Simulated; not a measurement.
A 120-atom cell of Nb on the Ga site in beta Ga2O3, charge +2, off equilibrium (a step of a relaxation). Calculation: PBE, PAW (plane waves to 420 eV). 2×2×2 shifted k-points, no spin polarisation. The relaxation began from host sites, with small random moves. Other starts of this defect can end lower.

```
120
Lattice="12.455 0.000 0.002 0.000 9.250 0.000 -2.785 0.000 11.420" Properties=species:S:1:pos:R:3 pbc="T T T"
Ga     0.055    -0.016     4.498
Nb     1.518     1.486     1.808
Ga     3.305    -0.014     3.975
Ga     4.814     1.562     1.117
Ga     6.241     1.550     4.542
Ga     7.769     0.008     1.796
Ga     9.520     1.536     3.920
Ga    11.001    -0.022     1.146
O     -0.989     1.507     4.196
O      1.900    -0.038     0.580
O      1.432    -0.020     3.239
O      3.488     1.492     2.502
O      2.996     1.572     5.112
O      5.817    -0.004     1.474
O      5.249    -0.005     4.247
O      8.116     1.534     0.625
O      7.604     1.537     3.232
O      9.691     0.006     2.485
O      9.171    -0.004     5.085
O     12.047     1.566     1.523
Ga    -1.327    -0.026    10.232
Ga     0.146     1.537     7.511
Ga     1.899     0.000     9.621
Ga     3.438     1.545     6.884
Ga     4.854     1.546    10.255
Ga     6.365    -0.002     7.511
Ga     8.133     1.550     9.626
Ga     9.650     0.003     6.888
O     -2.370     1.581     9.999
O      0.483    -0.003     6.333
O     -0.021     0.000     8.939
O      2.062     1.538     8.206
O      1.580     1.506    10.841
O      4.427    -0.006     7.183
O      3.853    -0.006     9.960
O      6.715     1.534     6.335
O      6.213     1.533     8.931
O      8.285     0.002     8.195
O      7.787     0.002    10.807
O     10.651     1.548     7.181
Ga     0.056     3.084     4.496
Ga     1.575     4.582     1.778
Ga     3.278     3.138     3.904
Ga     4.815     4.620     1.176
Ga     6.235     4.618     4.538
Ga     7.758     3.078     1.791
Ga     9.532     4.629     3.924
Ga    11.065     3.081     1.116
O     -0.987     4.625     4.235
O      1.909     3.050     0.580
O      1.414     3.054     3.260
O      3.441     4.623     2.546
O      2.948     4.633     5.088
O      5.812     3.080     1.466
O      5.239     3.091     4.242
O      8.108     4.617     0.628
O      7.596     4.625     3.222
O      9.690     3.083     2.482
O      9.171     3.079     5.091
O     12.072     4.658     1.512
Ga    -1.341     3.040    10.266
Ga     0.136     4.622     7.505
Ga     1.905     3.086     9.618
Ga     3.422     4.623     6.886
Ga     4.839     4.626    10.250
Ga     6.364     3.079     7.506
Ga     8.125     4.624     9.625
Ga     9.655     3.076     6.880
O     -2.383     4.626     9.962
O      0.486     3.090     6.330
O     -0.014     3.091     8.938
O      2.062     4.621     8.191
O      1.556     4.619    10.803
O      4.423     3.087     7.183
O      3.843     3.082     9.960
O      6.713     4.619     6.337
O      6.210     4.632     8.928
O      8.301     3.082     8.203
O      7.780     3.084    10.792
O     10.657     4.628     7.169
Ga     0.021     6.166     4.542
Ga     1.531     7.765     1.774
Ga     3.307     6.167     3.917
Ga     4.831     7.710     1.173
Ga     6.241     7.710     4.548
Ga     7.758     6.173     1.796
Ga     9.527     7.707     3.909
Ga    11.057     6.164     1.177
O     -0.987     7.717     4.242
O      1.877     6.166     0.629
O      1.369     6.170     3.225
O      3.475     7.665     2.450
O      2.951     7.706     5.096
O      5.824     6.158     1.466
O      5.238     6.173     4.240
O      8.112     7.700     0.622
O      7.611     7.713     3.229
O      9.684     6.162     2.481
O      9.181     6.158     5.089
O     12.061     7.670     1.424
Ga    -1.375     6.161    10.242
Ga     0.143     7.701     7.500
Ga     1.913     6.172     9.630
Ga     3.435     7.707     6.875
Ga     4.848     7.718    10.249
Ga     6.376     6.159     7.505
Ga     8.134     7.700     9.630
Ga     9.662     6.173     6.889
O     -2.384     7.702     9.953
O      0.489     6.162     6.327
O     -0.012     6.170     8.941
O      2.071     7.714     8.201
O      1.557     7.708    10.806
O      4.437     6.164     7.175
O      3.842     6.170     9.953
O      6.722     7.717     6.335
O      6.221     7.708     8.931
O      8.294     6.175     8.202
O      7.788     6.168    10.807
O     10.661     7.712     7.184
```

Question: Which atoms (counted from 1) feel the largest forces, and how much energy is released by the end of this relaxation?

Answer: 
```json
[
 {"atom": "Ga82", "Fx": "0.21", "Fy": "-3.81", "Fz": "0.51", "size (eV/Å)": "3.85"},
 {"atom": "Ga61", "Fx": "-0.65", "Fy": "1.82", "Fz": "-2.91", "size (eV/Å)": "3.49"},
 {"atom": "Ga41", "Fx": "-2.09", "Fy": "0.17", "Fz": "2.02", "size (eV/Å)": "2.92"},
 {"atom": "Ga42", "Fx": "-0.51", "Fy": "2.86", "Fz": "0.22", "size (eV/Å)": "2.92"},
 {"atom": "O50", "Fx": "0.24", "Fy": "-1.26", "Fz": "2.49", "size (eV/Å)": "2.80"}
]
```
Relaxation lowers the energy by 2.32 eV.
